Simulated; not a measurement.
# By hand: surface energy of the HfC(100) slab, the mean of its two faces

This concerns the surface energy of the HfC(100) slab, the mean of its two faces. Reaction: 4 HfC (rock salt) → cell A.

A: a slab of HfC (rock salt, Fm-3m) cut along (100), 8 atoms, oblique cell of 3.29 × 4.65 Å (10.8 Å²), symmetry P4/nmm within 0.02 Å, 7.0 Å thick under 16 Å of vacuum, in-plane vectors held at the crystal's; planes from bottom to top: HfC × 4; all atoms within 0.5 Å of the crystal's sites, in a cell too small to show a reconstruction; spin state with PBE: run without spin.

Method: PAW, neutral cells at 0 K with nuclei at rest, on structures from PBE. The program runs with its PAW set soft_1. A dispersion term (D3(BJ), or D4 for r2SCAN) was computed beside these levels and is taken off wherever the name lacks it. The runs are scalar-relativistic, without spin-orbit coupling.

Total energies of the cells in eV, at zero smearing width. They compare only within one column; the weights balance every element.

```tsv
cell	atoms	weight	PBE
A: HfC(100) slab	8	+1	-63897.58802
HfC (rock salt)	2	−4	-15974.98742
```

PBE: (-63897.58802) − 4 × (-15974.98742) = 2.3617 eV; dividing by 2 × 10.818 Å² and converting at 16.022 J/m² per eV/Å² gives 1.75 J/m².
